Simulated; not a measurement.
# CdS under load (space group Imm2): band-edge transport data

Data:

```
CdS
1.0
    0.02887     2.97228     2.88795
    2.97228     0.02887     2.88795
    3.00115     3.00115     0.00000
Cd S
1 1
Direct
  0.00221   0.00221   0.99779
  0.24779   0.24779   0.25221
```

Method: r2SCAN with spin-orbit coupling, rigid bands (plane waves, PAW). Condition of this run: uniaxial stress along [110] of -1 GPa (compression positive) (the target of the relaxation). How the cell was made: cell and atoms relaxed with r2SCAN, then loaded as said.

```
Quantity                                                                                                                                                          Result
---------------------------------------------------------------------------------------------------------------------------------------  -------------------------------
band gap                                                                                                                                                         1.47 eV
electron conductivity mass (300 K, dilute)                                                                                                                      0.164 mₑ
hole conductivity mass (300 K, dilute)                                                                                                   0.89 (x), 0.89 (y), 0.81 (z) mₑ
effective density of states N_c (300 K)                                                                                                                      1.6e18 cm⁻³
effective density of states N_v (300 K)                                                                                                                      2.7e19 cm⁻³
density-of-states mass, electrons                                                                                                                               0.161 mₑ
density-of-states mass, holes                                                                                                                                    1.05 mₑ
Seebeck coefficient, n-type 1e19 cm⁻³, 300 K                                                                                                                    -97 μV/K
best n-type power factor at 300 K for τ = 10 fs (best axis; densities from 1e16 to 1e21 cm⁻³ tried, whether or not they can be reached)     1.51 μW/(cm·K²) at 3e18 cm⁻³
Seebeck coefficient, p-type 1e19 cm⁻³, 300 K                                                                                                                    354 μV/K
best p-type power factor at 300 K for τ = 10 fs (best axis; densities from 1e16 to 1e21 cm⁻³ tried, whether or not they can be reached)     14.2 μW/(cm·K²) at 3e20 cm⁻³
```

x, y and z are the cubic axes, and "best axis" means the best of these three. The load makes [110] and [1-10] the principal axes in the xy plane: holes are heavier along [110] than along [1-10], which the equal x and y values hide.

Rigid bands; masses and Seebeck coefficients take one relaxation time τ for all states and one kind of carrier; polarons and phonon drag are left out.

This is zinc-blende CdS, whose symmetry the load lowers to Imm2. The form stable at room temperature and pressure is wurtzite (space group No. 186).
